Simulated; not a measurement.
## A computed series for PbTe: response to strain

Consider PbTe in the rock salt structure (space group Fm-3m, No. 225).

```xyz
2
Lattice="0.0000 3.2847 3.2847 3.2847 0.0000 3.2847 3.2847 3.2847 0.0000" Properties=species:S:1:pos:R:3 pbc="T T T"
Te     3.2847     3.2847     3.2847
Pb     0.0000     0.0000     0.0000
```

Cartesian axes are those of the cell as printed.

Strains are applied to the cell and any free atomic positions relax.

Computed with PBE/PAW, scalar-relativistic without spin-orbit coupling.

Notes on the quantities. energy relative to the base: free energy F.

| case | energy relative to the base | band gap | volume per atom |
|---|---|---|---|
| base | 0 meV/atom | 0.83 eV | 35.44 Å³ |
| tensor shear ε_xy = +0.29 % | 0.0 meV/atom | 0.80 eV | 35.44 Å³ |
| tensor shear ε_xy = +1.71 % | +1.8 meV/atom | … | 35.43 Å³ |
| tensor shear ε_xy = +0.57 % | +0.2 meV/atom | 0.78 eV | 35.44 Å³ |
| tensor shear ε_xy = +0.86 % | +0.5 meV/atom | 0.75 eV | 35.44 Å³ |
| tensor shear ε_xy = +1.43 % | +1.3 meV/atom | 0.69 eV | 35.43 Å³ |
| tensor shear ε_xy = +1.14 % | +0.8 meV/atom | 0.72 eV | 35.44 Å³ |
| tensor shear ε_xy = +2.00 % | +2.5 meV/atom | … | 35.43 Å³ |

Q: What belongs in the blanks?

A: 
- tensor shear ε_xy = +1.71 %, band gap: 0.67 eV
- tensor shear ε_xy = +2.00 %, band gap: 0.64 eV

Spin-orbit coupling, missing from the scalar runs, can matter with Pb and Te. Stability against distortions was not tested.
